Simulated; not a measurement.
Start from SrTe in the rock salt structure (space group Fm-3m, No. 225; a = 6.7190 Å). Axes: x, y, z lie along the cube axes.

Method: DFT with PBE, PAW potentials and a 420 eV plane-wave cutoff, no spin-orbit coupling.

For the base:

- Volume per atom = 37.92 Å³
- Band gap = 1.78 eV

Perturbation: tensile biaxial strain of 0.83 % in the plane normal to [111], as in epitaxy on a mismatched substrate; the out-of-plane cell vector and the atoms relax.

What happens to the volume per atom, band gap and in-plane stress?

The volume per atom rises by 0.35 Å³ (37.92 Å³ → 38.27 Å³); the band gap decreases by 0.027 eV (1.78 eV → 1.76 eV); the mean in-plane stress (compression positive) comes out as -0.5 GPa.

With Te present, leaving out spin-orbit coupling can change the band edges. Stability against distortions was not tested.
